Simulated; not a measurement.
The reference is HgS (space group P3_221, No. 154; a = 4.139 Å, c = 9.408 Å; made of chains). Axes: x lies along a and z along c of the hexagonal cell.

One thing is altered: compressive biaxial strain of 1.73 % in the plane normal to [001], as in epitaxy on a mismatched substrate; the out-of-plane cell vector and the atoms relax.

Levels (PAW): PBEsol (420 eV, without spin-orbit coupling); r2SCAN (500 eV, without spin-orbit coupling); HSE06 (420 eV, no SOC).

One geometry, relaxed with PBEsol, under each level:

| level | band gap | lowest conduction level above the VBM at special points | pressure |
|---|---|---|---|
| PBEsol | 1.10 eV | Γ 1.10 eV; M 1.38 eV; L 1.72 eV; A 2.06 eV | 0.47 GPa |
| r2SCAN | 1.44 eV | Γ 1.44 eV; M 1.77 eV; L 2.11 eV; A 2.48 eV | 2.65 GPa |
| HSE06 | … | … | – |

Problem. Give the withheld HSE06 results.

Solution. 
- HSE06, band gap: 1.97 eV
- HSE06, lowest conduction level above the VBM at special points: Γ 1.97 eV; M 2.37 eV; L 2.73 eV

Single points use the geometry relaxed with PBEsol. Their cutoffs differ, which shifts pressures a little. The hybrid gap comes from the SCF mesh plus the semilocal run's edge points and a few special points and is an upper bound. With Hg present, leaving out spin-orbit coupling can change the band edges. Whether these cells are dynamically stable was not tested. No dispersion term is included in the PBEsol runs.
